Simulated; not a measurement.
Hypothetical P4_32_12 C: response to strain

Take C (space group P4_32_12, No. 96; a = 3.802 Å, c = 4.681 Å; a hypothetical phase, not in the database extracts checked) as the base. Axes: x, y, z lie along a, b, c of the conventional cell.

Strains are applied to the cell and any free atomic positions relax; under biaxial strain the out-of-plane vector relaxes too.

The values are results of DFT with PBE, PAW potentials and a 420 eV plane-wave cutoff, scalar-relativistic without spin-orbit coupling, not measurements.

Notes on the quantities. band gap: an upper bound: an edge found on the path is not a true extremum; the base alone; in-plane stress: mean in-plane stress (compression positive).

```tsv
variant	band gap	in-plane stress	shortest interatomic distance	out-of-plane strain
base	4.97 eV	–	1.572 Å	–
biaxial strain −1.27 %, plane normal [001], relaxed out of plane	4.90 eV	(withheld)	1.552 Å	+0.24 %
biaxial strain −1.25 %, plane normal [001], relaxed out of plane	4.90 eV	(withheld)	1.552 Å	+0.24 %
biaxial strain −0.44 %, plane normal [001], relaxed out of plane	4.95 eV	+5.3 GPa	(withheld)	(withheld)
isotropic strain +2.82 %	4.70 eV	–	1.605 Å	–
```

**Question.** Fill in the withheld entries from the trend.

**Answer.** 
- biaxial strain −1.27 %, plane normal [001], relaxed out of plane, in-plane stress: +16.0 GPa
- biaxial strain −1.25 %, plane normal [001], relaxed out of plane, in-plane stress: +15.7 GPa
- biaxial strain −0.44 %, plane normal [001], relaxed out of plane, shortest interatomic distance: 1.565 Å
- biaxial strain −0.44 %, plane normal [001], relaxed out of plane, out-of-plane strain: +0.08 %

Stability against distortions was not tested.
